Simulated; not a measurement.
**Effective masses and thermopower of SrO under load (space group R-3m)**

Given:

```
CELL_PARAMETERS angstrom
      0.05293     2.56696     2.56696
      2.56696     0.05293     2.56696
      2.56696     2.56696     0.05293
ATOMIC_POSITIONS crystal
  Sr 0.00000 0.00000 0.00000
  O  0.50000 0.50000 0.50000
```

Calculation: PBE, rigid bands (plane waves, PAW, scalar-relativistic). Condition of this run: biaxial stress in (111) of 3.6 GPa (compression positive) (the target of the relaxation). How the cell was made: cell and atoms relaxed with PBEsol, then loaded as said.

The band gap comes out as 3.26 eV and the electron conductivity mass (300 K, dilute) is 0.51 mₑ. The hole conductivity mass (300 K, dilute) comes out as 1.45 mₑ and the effective density of states N_c (300 K) is 3.2e19 cm⁻³. The effective density of states N_v (300 K) comes out as 1.9e20 cm⁻³ and the density-of-states mass, electrons comes out as 1.18 mₑ. The density-of-states mass, holes is 3.8 mₑ and the Seebeck coefficient, n-type 1e19 cm⁻³, 300 K comes out as -320 μV/K. The best n-type power factor at 300 K for τ = 10 fs (best axis; densities from 1e16 to 1e21 cm⁻³ tried, whether or not they can be reached) is 10.7 μW/(cm·K²) at 1e20 cm⁻³ and the Seebeck coefficient, p-type 1e19 cm⁻³, 300 K comes out as 532 μV/K.

Rigid bands; masses and Seebeck coefficients take one relaxation time τ for all states and one kind of carrier; polarons and phonon drag are left out. Spin-orbit coupling is left out; where it splits the top of the valence band, N_v and the p-type Seebeck coefficient come out somewhat high without it. Geometry: cell and atoms relaxed with PBEsol.
